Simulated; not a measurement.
**By hand: formation energy of Bi_Sn in Sn (grey tin, Fd-3m)**

Subject: the formation energy of Bi_Sn in Sn (grey tin, Fd-3m). Reaction: Bi (R-3m) + 63 Sn (grey tin) → cell A.

A: a supercell of 64 sites of Sn (grey tin, Fd-3m) with Bi on a Sn site (4 Sn at 3.00 Å); spin state with PBE: run without spin.

Method: PAW, neutral cells at 0 K with nuclei at rest, on structures from PBE. The program runs with its PAW set soft_1. Other levels take these structures. The lattices are those relaxed with PBE, so at other levels the solids can be strained, which adds to the spread. Larger cells are relaxed from a start prepared with the learned potential CHGNet, on a coarser mesh till forces fall under 0.03 eV/Å, which some starts already meet. A dispersion term (D3(BJ), or D4 for r2SCAN) was computed beside these levels and is taken off wherever the name lacks it. Spin-orbit coupling is left out. Mesh and cell size may move defect energies by 0.1 eV or more. Cell A has symmetry P-43m and got no random move, so less symmetric positions, which may lie lower, weren't tried.

Total energies of the cells in eV, at zero smearing width. They compare only within one column; the weights balance every element.

```
cell           atoms  weight         r2SCAN      r2SCAN+D4
-------------  -----  ------  -------------  -------------
A: Sn:Bi_Sn       64      +1  -392850.85843  -392857.65681
Bi (R-3m)          2    −1/2   -24826.65352   -24826.95521
Sn (grey tin)     64  −63/64  -386476.63510  -386483.39069
```

r2SCAN: (-392850.85843) − 1/2 × (-24826.65352) − 63/64 × (-386476.63510) = 0.406 eV.

r2SCAN+D4: (-392857.65681) − 1/2 × (-24826.95521) − 63/64 × (-386483.39069) = 0.409 eV.

What follows from the r2SCAN value: With the reservoirs of the reaction as written, and without entropy terms or charged states, the share of sites that hold the defect in equilibrium is exp(−0.41 eV/k_BT) = 8.6×10^-3 at 1000 K. This is only a formal exercise: grey tin turns into white tin near room temperature, and both tin and bismuth are molten at 1000 K.
